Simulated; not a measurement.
The reference is Bi$_{2}$Se$_{3}$ in the Bi2Te3 type structure (space group R-3m, No. 166; a = 4.144 Å, c = 28.448 Å (hexagonal axes)).

It is then changed as follows: a fraction x = 0.333 of the Se sites is given to Te, ordered in a cell of 5 atoms (starting symmetry R-3m) with Te in the central layer of each quintuple layer, a hypothetical order, as Se prefers that site in real crystals, and fully relaxed.

The other end (x = 1) is Bi2Te3 (space group R-3m, No. 166): 33.65 Å³/atom, gap 0.26 eV (PBE-D3(BJ), no SOC).

Levels (PAW): PBE-D3(BJ) (420 eV, no SOC); HSE06 (420 eV, no SOC); PBE+SOC (420 eV, noncollinear with spin-orbit coupling).

One geometry, relaxed with PBE-D3(BJ), under each level:

| level | band gap |
|---|---|
| PBE-D3(BJ) | 0.54 eV |
| HSE06 | 0.98 eV |
| PBE+SOC | [?] |

Q: Give the withheld PBE+SOC results.

A: 
- PBE+SOC, band gap: 0.15 eV

Single points use the geometry relaxed with PBE-D3(BJ). Differences between runs with and without spin-orbit coupling are approximate. Each cell is one ordered arrangement of few atoms, which overstates ordering effects compared with a random alloy. With Bi and Te present, leaving out spin-orbit coupling can change the band edges. Stability against distortions was not tested. The zero or small gap of Bi2Se3, Bi2Te3 and Bi2TeSe2 can change with the level of theory.
